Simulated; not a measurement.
NiSi2 (fluorite type), cell Si64Ni32, with the crystal as the starting point [in the run: it stayed crystalline; mean temperature 624 K (target 640 K)]; MD at a mean temperature of 624 K and a mean pressure of 0.1 GPa, 7.5 ps sampled (in preparation the cell's shape was held), k-points: one point, (1/4, 1/4, 1/4), no spin polarisation or spin-orbit coupling.

Prepared at the same level. The single k-point off the zone centre breaks the cell's symmetry and adds a spurious shear stress. Local magnetic moments are left out. On the run's last frame a denser k-mesh moved the forces by 0.038 eV/Å rms, the static pressure by -0.28 GPa and the free energy by -6 meV/atom, which is about how far such values are converged. Warnings of the run: stress scf threshold loose, symmetry auto disabled.

What Ni-Si-Si angle; coordination of Ni (bonds up to Ni-Si 3.46 Å); Si-Si-Si angle; density does PBE give?


- Ni-Si-Si angle: mean 90°, spread 35°, most frequent near 56°
- coordination of Ni (bonds up to Ni-Si 3.46 Å): 8.00 (8-fold 100 %)
- Si-Si-Si angle: mean 107°, spread 34°, most frequent near 88°
- density: 4.59 g/cm³
